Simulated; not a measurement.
```
CELL_PARAMETERS angstrom
      0.02212     2.29076     2.29076
      2.29076     0.02212     2.29076
      2.29076     2.29076     0.02212
ATOMIC_POSITIONS crystal
  Zn 0.99889 0.99889 0.99889
  O  0.75111 0.75111 0.75111
```

These are r2SCAN with spin-orbit coupling, rigid bands (plane waves, PAW) values and carry that method's errors. Condition of this run: uniaxial stress along [111] of -2 GPa (compression positive) (the target of the relaxation). Geometry: cell and atoms relaxed with r2SCAN, then loaded as said.

Question: What conductivity effective mass do dilute electrons have at 300 K?

Answer: 0.195 mₑ.

Question: Predict the hole conductivity mass (n e² τ/σ_xx, with x along a cubic axis) of dilute holes at 300 K. Is it the same along [111] and across it?

Answer: 1.76 mₑ from σ_xx. It is not the same in all directions: the holes are heavier along the stretched [111] axis and lighter across it.

Question: And the band gap?

Answer: 1.09 eV at this level; semilocal functionals usually fall short of the measured gap.

Rigid bands, one relaxation time for all states, no polarons.

ZnO under load (space group R3m) is not the form stable at room temperature and pressure; it is a metastable, high-pressure, high- or low-temperature or hypothetical form.
